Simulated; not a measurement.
Where the default PAW files enter, the runs use the earlier of the program's two default sets.

Crystal: BN (P6_3/mmc, 4 atoms a cell, 9.6 Å³ an atom), layered, in a hypothetical stacking with N directly above N, unlike ordinary hexagonal BN, where B and N alternate along the normal; both levels run on this one cell.

Complex bands along the normal of (001) by the program (plane waves, PAW, no spin-orbit coupling). r2SCAN gives a gap of 4.08 eV and a slowest mid-gap decay of 0.410 1/Å.

**Question.** What does PBE give on the same cell, and what does that do to the current through 2 nm?

**Answer.** Gap 3.63 eV, κ = 0.414 1/Å. The mid-gap transmission through 2 nm changes by exp(2 × 20 × (0.410 − 0.414)) = a factor of 0.85 against r2SCAN.

The program is a code for electronic structure.
